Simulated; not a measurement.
Results of LDA (plane waves, PAW) for AlB2-type AlB₂.

Run with plane-wave cutoff 520 eV, 24×24×18 k mesh (along the axes of the cell as run), Fermi–Dirac smearing 0.05 eV, scalar-relativistic PAW data made under PBE.

Equation-of-state points:

```json
[
 {"V (Å³/atom)": "7.920", "E − E_lowest (meV/atom)": "8.46", "P (GPa)": "8.50"},
 {"V (Å³/atom)": "8.085", "E − E_lowest (meV/atom)": "2.05", "P (GPa)": "4.04"},
 {"V (Å³/atom)": "8.250", "E − E_lowest (meV/atom)": "0.00", "P (GPa)": "0.00"},
 {"V (Å³/atom)": "8.415", "E − E_lowest (meV/atom)": "1.91", "P (GPa)": "-3.66"},
 {"V (Å³/atom)": "8.580", "E − E_lowest (meV/atom)": "7.42", "P (GPa)": "-6.98"}
]
```

Q: What bulk modulus B0 and pressure derivative B′ does a third-order Birch–Murnaghan fit give?

A: V0 = 8.250 Å³/atom, B0 = 192 GPa, B′ = 3.9 (fit to the energies at full precision).

Shape and atoms are relaxed at each volume.

Measured, for comparison: bulk modulus 170 ± 1 GPa (300 K, not corrected to a static lattice, Al-deficient sample, Al0.89B2; as tabulated in Loa et al. (2002), arXiv:cond-mat/0206051). Computed less measured: bulk modulus +13 %.

Computed values are for the static lattice.

The program is a first-principles code.
